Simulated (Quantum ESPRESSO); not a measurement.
Output of a Quantum ESPRESSO run (abridged):

```
     Message from routine setup:
     using ibrav=0 with symmetry is DISCOURAGED, use correct ibrav instead
     G-vector sticks info
     --------------------
     sticks:   dense  smooth     PW     G-vecs:    dense   smooth      PW
     Sum        2697    1355    395               104159    36867    5891

     bravais-lattice index     =            0
     lattice parameter (alat)  =       9.1034  a.u.
     unit-cell volume          =    1078.4102 (a.u.)^3
     number of atoms/cell      =            8
     number of atomic types    =            3
     number of electrons       =        77.00
     number of Kohn-Sham states=           47
     kinetic-energy cutoff     =      40.0000  Ry
     charge density cutoff     =     320.0000  Ry
     scf convergence threshold =      1.0E-10
     mixing beta               =       0.7000
     number of iterations used =            8  plain     mixing
     Exchange-correlation= SLA  PW   PSX  PSC
                           (   1   4  10   8   0   0   0)

     crystal axes: (cart. coord. in units of alat)
               a(1) = (   1.000000   0.000000   0.000000 )
               a(2) = (   0.000000   0.648803   1.101632 )
               a(3) = (   0.000000  -0.648803   1.101632 )

     reciprocal axes: (cart. coord. in units 2 pi/alat)
               b(1) = (  1.000000  0.000000 -0.000000 )
               b(2) = ( -0.000000  0.770650  0.453872 )
               b(3) = (  0.000000 -0.770650  0.453872 )

     ./mg_pbesol_v1.4.uspp.F.UPF
     Pseudo is Ultrasoft, Zval = 10.0
     Using radial grid of  821 points,  7 beta functions with:
     Q(r) pseudized with  8 coefficients,  rinner =    1.200   1.200   1.200
                                                       1.200   1.200

     ./nb_pbesol_v1.uspp.F.UPF
     Pseudo is Ultrasoft + core correction, Zval = 13.0
     Using radial grid of  887 points,  6 beta functions with:
     Q(r) pseudized with  6 coefficients,  rinner =    1.000   1.000   1.000
                                                       1.000   1.000

     ./si_pbesol_v1.uspp.F.UPF
     Pseudo is Ultrasoft + core correction, Zval =  4.0
     Using radial grid of  899 points,  6 beta functions with:
     Q(r) pseudized with  8 coefficients,  rinner =    0.900   0.900   0.900
                                                       0.900   0.900

     atomic species   valence    mass     pseudopotential
     Mg               10.00    24.30500     Mg( 1.00)
     Nb               13.00    92.90640     Nb( 1.00)
     Si                4.00    28.08500     Si( 1.00)

      4 Sym. Ops. (no inversion) found

   Cartesian axes

     site n.     atom                  positions (alat units)
         1        Mg     tau(   1) = (   0.0000000  -0.3187437   1.2918175  )
         2        Mg     tau(   2) = (   0.0000000   0.3187437   1.2918175  )
         3        Mg     tau(   3) = (   0.0000000   0.0000000   0.7353392  )
         4        Mg     tau(   4) = (   0.5000000  -0.3282422   0.9237403  )
         5        Mg     tau(   5) = (   0.5000000   0.3282422   0.9237403  )
         6        Mg     tau(   6) = (   0.5000000   0.0000000   0.3697297  )
         7        Nb     tau(   7) = (   0.5000000   0.0000000   1.4965668  )
         8        Si     tau(   8) = (   0.0000000   0.0000000   1.7803252  )

     number of k points=    21  Marzari-Vanderbilt smearing, width (Ry)=  0.0073
                       cart. coord. in units 2pi/alat
        k(    1) = (   0.0000000   0.0000000   0.0000000), wk =   0.0312500
        k(    2) = (   0.0000000  -0.1926626   0.1134680), wk =   0.1250000
        k(    3) = (   0.0000000   0.3853252  -0.2269361), wk =   0.0625000
   [... 18 lines left out ...]

     Dense  grid:   104159 G-vectors     FFT dimensions: (  54,  72,  72)

     Smooth grid:    36867 G-vectors     FFT dimensions: (  40,  48,  48)

     Initial potential from superposition of free atoms

     starting charge      75.1955, renormalised to      77.0000

     Self-consistent Calculation

     iteration #  1     ecut=    40.00 Ry     beta= 0.70
     Davidson diagonalization with overlap
     ethr =  1.00E-02,  avg # of iterations =  5.9

     total energy              =    -877.34957047 Ry
     estimated scf accuracy    <       1.61055849 Ry

     iteration #  2     ecut=    40.00 Ry     beta= 0.70
     Davidson diagonalization with overlap
     ethr =  2.09E-03,  avg # of iterations =  4.4

     total energy              =    -876.16300392 Ry
     estimated scf accuracy    <      14.68310069 Ry

     iteration #  3     ecut=    40.00 Ry     beta= 0.70
     Davidson diagonalization with overlap
     ethr =  2.09E-03,  avg # of iterations =  4.0

     total energy              =    -878.01333965 Ry
     estimated scf accuracy    <       0.93119159 Ry

   [... 8 blocks of this kind left out ...]

     iteration # 12     ecut=    40.00 Ry     beta= 0.70
     Davidson diagonalization with overlap
     ethr =  1.06E-11,  avg # of iterations =  3.4

     total energy              =    -878.11926624 Ry
     estimated scf accuracy    <          6.5E-10 Ry

     iteration # 13     ecut=    40.00 Ry     beta= 0.70
     Davidson diagonalization with overlap
     ethr =  8.48E-13,  avg # of iterations =  2.9

     End of self-consistent calculation

          k = 0.0000 0.0000 0.0000 (  4605 PWs)   bands (ev):

   -68.2024 -67.6942 -67.6928 -67.6746 -67.6732 -67.4256 -47.0778 -35.1689
   -35.1672 -35.1644 -34.6872 -34.6819 -34.6800 -34.6690 -34.6647 -34.6556
   -34.6507 -34.6352 -34.6241 -34.6217 -34.6187 -34.6177 -34.4148 -34.4121
   -34.3548 -23.2052 -23.1705 -23.1561  -1.0558   2.6184   4.1030   4.1929
     5.1344   5.3090   5.4511   5.4558   6.7165   6.8563   7.1941   8.3664
     8.4597   9.4783  10.2727  10.7310  10.8473  10.8489  10.9491

          k = 0.0000-0.1927 0.1135 (  4598 PWs)   bands (ev):

   -68.2024 -67.6940 -67.6930 -67.6744 -67.6734 -67.4256 -47.0779 -35.1688
   -35.1671 -35.1644 -34.6843 -34.6817 -34.6803 -34.6713 -34.6628 -34.6564
   -34.6493 -34.6379 -34.6232 -34.6213 -34.6191 -34.6187 -34.4148 -34.4123
   -34.3548 -23.2054 -23.1705 -23.1564  -0.8644   2.0399   3.5324   4.0050
     5.1149   5.3579   5.9139   6.6519   6.9148   7.2699   7.4173   8.1513
     8.5739   9.2337   9.5604  10.0080  10.4795  11.0036  11.1094

   [... 19 blocks of this kind left out ...]

     the Fermi energy is     7.4697 ev

!    total energy              =    -878.11926624 Ry
     estimated scf accuracy    <          5.3E-11 Ry
     smearing contrib. (-TS)   =       0.00087062 Ry
     internal energy E=F+TS    =    -878.12013686 Ry

     The total energy is F=E-TS. E is the sum of the following terms:
     one-electron contribution =    -647.17238987 Ry
     hartree contribution      =     318.98542912 Ry
     xc contribution           =    -122.20254173 Ry
     ewald contribution        =    -427.73063437 Ry

     convergence has been achieved in  13 iterations

     Forces acting on atoms (cartesian axes, Ry/au):

     atom    1 type  1   force =     0.00000000    0.00095004    0.00137962
     atom    2 type  1   force =     0.00000000   -0.00095004    0.00137962
     atom    3 type  1   force =     0.00000000    0.00000000   -0.00039130
     atom    4 type  1   force =     0.00000000   -0.00038856   -0.00023228
     atom    5 type  1   force =     0.00000000    0.00038856   -0.00023228
     atom    6 type  1   force =     0.00000000    0.00000000    0.00128978
     atom    7 type  2   force =     0.00000000    0.00000000    0.00448358
     atom    8 type  3   force =     0.00000000    0.00000000   -0.00767674

     Total force =     0.009321     Total SCF correction =     0.000021

          total   stress  (Ry/bohr**3)                   (kbar)     P=      -14.59
  -0.00009428   0.00000000   0.00000000          -13.87        0.00        0.00
   0.00000000  -0.00011479   0.00000000            0.00      -16.89        0.00
   0.00000000   0.00000000  -0.00008845            0.00        0.00      -13.01

   JOB DONE.
```

Q: Write an input that gives this output.

A: Other spellings and defaults could give the same log, and not every line can be read from it. The input that was run (DFT, PBEsol, plane waves, GBRV 1.5 ultrasoft (PBESOL) pseudopotentials):

```fortran
&control
 calculation = 'scf',
 prefix = 'run',
 outdir = './tmp/',
 pseudo_dir = './',
 tprnfor = .true.,
 tstress = .true.,
/
&system
 ibrav = 0,
 nat = 8,
 ntyp = 3,
 ecutwfc = 40,
 ecutrho = 320,
 occupations = 'smearing',
 smearing = 'marzari-vanderbilt',
 degauss = 0.0073499,
/
&electrons
 conv_thr = 1e-10,
 mixing_beta = 0.7,
/
ATOMIC_SPECIES
Mg    24.3050  mg_pbesol_v1.4.uspp.F.UPF
Nb    92.9064  nb_pbesol_v1.uspp.F.UPF
Si    28.0850  si_pbesol_v1.uspp.F.UPF
ATOMIC_POSITIONS crystal
Mg    0.0000000000    0.3406800000    0.8319600000
Mg    0.0000000000    0.8319600000    0.3406800000
Mg    0.0000000000    0.3337500000    0.3337500000
Mg    0.5000000000    0.1663000000    0.6722200000
Mg    0.5000000000    0.6722200000    0.1663000000
Mg    0.5000000000    0.1678100000    0.1678100000
Nb    0.5000000000    0.6792500000    0.6792500000
Si    0.0000000000    0.8080400000    0.8080400000
K_POINTS automatic
4 4 4  0 0 0
CELL_PARAMETERS angstrom
   4.8172900000     0.0000000000     0.0000000000
   0.0000000000     3.1254700000     5.3068800000
   0.0000000000    -3.1254700000     5.3068800000
```

The starting cell comes from a database of computed structures (which also holds hypothetical and non-ambient phases and stackings), without a prior relaxation at this level. Spin polarisation is off.
